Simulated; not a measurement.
## A series of runs on a (110) slab of Co (cut from a double-hcp parent with ABAC stacking, not the usual hcp cobalt, though both have space group no. 194; 20 atoms in the cell)

```xyz
20
Lattice="4.3557 0.0000 0.0000 0.0000 8.2330 0.0000 0.0000 0.0000 16.9411" Properties=species:S:1:pos:R:3 pbc="T T T"
Co     1.0889     0.0000     6.0000
Co     1.0889     4.1165     6.0000
Co     2.5408     6.1748     6.0000
Co     3.9928     2.0583     6.0000
Co     3.2668     0.0000     7.2352
Co     3.2668     4.1165     7.2352
Co     0.3630     6.1748     7.2352
Co     1.8149     2.0583     7.2352
Co     1.0889     0.0000     8.4705
Co     1.0889     4.1165     8.4705
Co     2.5408     6.1748     8.4705
Co     3.9928     2.0583     8.4705
Co     3.2668     0.0000     9.7058
Co     3.2668     4.1165     9.7058
Co     0.3630     6.1748     9.7058
Co     1.8149     2.0583     9.7058
Co     1.0889     0.0000    10.9411
Co     1.0889     4.1165    10.9411
Co     2.5408     6.1748    10.9411
Co     3.9928     2.0583    10.9411
```
Moments meant for the start (each program seeds them in its own way; μB, in the order of the atoms Co Co Co Co Co Co Co Co Co Co Co Co Co Co Co Co Co Co Co Co): 3.0 3.0 3.0 3.0 3.0 3.0 3.0 3.0 3.0 3.0 3.0 3.0 3.0 3.0 3.0 3.0 3.0 3.0 3.0 3.0.

Base run A: PBE, PAW files, self-consistent single point.

Its settings: kpoints.mp_grid.grid = 5 3 1; hamiltonian.xc = pbe; hamiltonian.pseudopotentials = {kind: paw} (the program's default PAW files); magnetization.spin_polarized = true; scf.occupations.method = fermi_dirac; scf.occupations.width = 0.05 eV; efield.axis = 3; efield.dipole_correction = true.

The starting cell comes from a database of computed structures (which also holds hypothetical and non-ambient phases and stackings), without a prior relaxation at this level. The slab is cut from that crystal, and its faces are unrelaxed. Its lattice was rescaled in the plane by a random factor within 2.5 % of one. The magnetic order is the one reached from the typed start; others were not searched systematically.

ΔF is the free energy per atom less that of run A. 

These are the values that this program gave, and no reference: magnetic slabs can end in a higher state.

| run | scf.occupations.width | ΔF (meV/atom) | largest force (eV/Å) | size of the net moment (μB/atom) | TS (meV/atom) |
|---|---|---|---|---|---|
| A | 0.05 eV | 0.00 | 0.980 | 1.81 | 11.6 |
| B | 0.002 eV | 6.0 | 1.002 | 1.83 | 0.0 |
| C | 0.01 eV | 5.8 | 0.991 | 1.83 | 0.6 |
| D | 0.025 eV | 4.4 | 0.985 | 1.82 | 3.0 |
| E | 0.1 eV | -17.0 | 0.950 | 1.79 | 45.1 |
| F | 0.15 eV | -45.4 | 0.902 | 1.78 | 102.9 |
| G | 0.2 eV | -86.1 | 0.842 | 1.76 | 189.7 |
| H | 0.3 eV | -210.7 | 0.716 | 1.66 | 468.2 |
| I | 0.5 eV | -665.1 | 0.545 | 0.94 | 1510.4 |
| J | 0.8 eV | -1791.0 | 0.526 | 0.00 | 3381.7 |

Run G against A: The free energy goes down by 86.1 meV/atom, the largest force goes from 0.980 to 0.842 eV/Å and the size of the net moment goes from 1.81 to 1.76 μB/atom.

Run F against A: The free energy drops by 45.4 meV/atom, the largest force goes from 0.980 to 0.902 eV/Å and the size of the net moment hardly changes (1.81 to 1.78 μB/atom).

Run D against A: The free energy goes up by 4.4 meV/atom, the largest force moves little (0.980 to 0.985 eV/Å) and the size of the net moment moves little (1.81 to 1.82 μB/atom).

Runs J lost their moments and ended non-magnetic.

Keys are those of the program.
